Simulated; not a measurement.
## Step by step: formation energy of MgCu3H (anti-perovskite, Pm-3m) from the elements

Consider the formation energy of MgCu3H (anti-perovskite, Pm-3m) from the elements. Reaction: Mg (hcp) + 3 Cu (fcc) + 1/2 H2 (gas) → MgCu3H (anti-perovskite). The sign is products less reactants. The value is per atom of the solid.

MgCu3H (anti-perovskite, Pm-3m), 5 atoms in the cell; this is a structure built by hand that this text hasn't matched to a measured one; spin state with PBE: run without spin. Conventional cell: a = b = c = 3.842 Å, α = β = γ = 90.00°.

Setting: static, neutral cells (PAW) whose structures rest at the PBE level. The program runs with its default PAW set. Other levels take these structures. The lattices are those relaxed with PBE, so at other levels the solids can be strained, which adds to the spread. A dispersion term (D3(BJ), or D4 for r2SCAN) was computed beside these levels and is taken off wherever the name lacks it.

Total energies of the cells in eV, at zero smearing width. They compare only within one column; the weights balance every element.

```json
[
 {"cell": "MgCu3H (anti-perovskite)", "atoms": "5", "weight": "+2", "r2SCAN": "-21835.63042", "PBEsol": "-21693.76371"},
 {"cell": "Mg (hcp)", "atoms": "2", "weight": "−1", "r2SCAN": "-3852.81142", "PBEsol": "-3824.10091"},
 {"cell": "Cu (fcc)", "atoms": "1", "weight": "−6", "r2SCAN": "-6631.22729", "PBEsol": "-6588.75615"},
 {"cell": "H2 (gas)", "atoms": "2", "weight": "−1", "r2SCAN": "-31.88989", "PBEsol": "-31.21752"}
]
```

r2SCAN: 2 × (-21835.63042) − (-3852.81142) − 6 × (-6631.22729) − (-31.88989) = 0.804 eV; dividing by 10 atoms gives 0.08 eV/atom.

PBEsol: 2 × (-21693.76371) − (-3824.10091) − 6 × (-6588.75615) − (-31.21752) = 0.328 eV; dividing by 10 atoms gives 0.03 eV/atom.

What follows from the r2SCAN value: A formula unit of MgCu3H has 5 atoms, so it forms with 0.0804 × 5 = 0.402 eV, or 38.8 kJ/mol at 96.485 kJ/mol per eV.
